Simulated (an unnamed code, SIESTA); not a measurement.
**Code comparison for Hf (P1, 4 atoms in the cell)**

Self-consistent single point.

```
Hf
1.0
    3.18216     0.00000     0.00000
   -1.59108     2.75583     0.00000
    0.00000     0.00000    10.23863
Hf
4
Direct
  0.01086   0.00231   0.99253
  0.00081   0.00242   0.49747
  0.33778   0.67022   0.25433
  0.65055   0.32505   0.75568
```

Shared settings, as the unnamed code writes them: kpoints.mp_grid.grid = 7 7 2; magnetization.spin_orbit = true; scf.occupations.method = fermi_dirac; scf.occupations.width = 0.05 eV. Potentials and cutoffs stand in the table.

```
code                                                                                                                                                         model  pressure (GPa)  largest force (eV/Å)       cutoff
------  ----------------------------------------------------------------------------------------------------------------------------------------------------------  --------------  --------------------  -----------
unnamed                                                                                                                    PBE with spin-orbit coupling, PAW files            1.02                 0.570       420 eV
SIESTA  GGA PBE with spin-orbit coupling, numerical atomic orbitals TZP, PseudoDojo PBE fully relativistic norm-conserving potentials (rewritten from UPF to PSML)               –                 0.382  grid 300 Ry
```

Size of the force on each atom (eV/Å): Sizes of forces hide their directions.

| code | Hf1 | Hf2 | Hf3 | Hf4 |
|---|---|---|---|---|
| unnamed code | 0.570 | 0.170 | 0.254 | 0.491 |
| SIESTA | 0.382 | 0.045 | 0.095 | 0.338 |

A dash marks a value that a program does not give, or that is left out as unsure.

The spread over the programs that give each value: largest force within 0.188 eV/Å.

SIESTA uses small atom-centred bases, whose incompleteness enters pressures, forces and empty levels differently from a plane-wave cutoff.

The starting cell was generated: these elements placed on a structure prototype, without a prior relaxation; it need not be a known phase or ordering of this composition. Its atoms were displaced at random from the sites of space group no. 194.

Keys are those of the unnamed code.
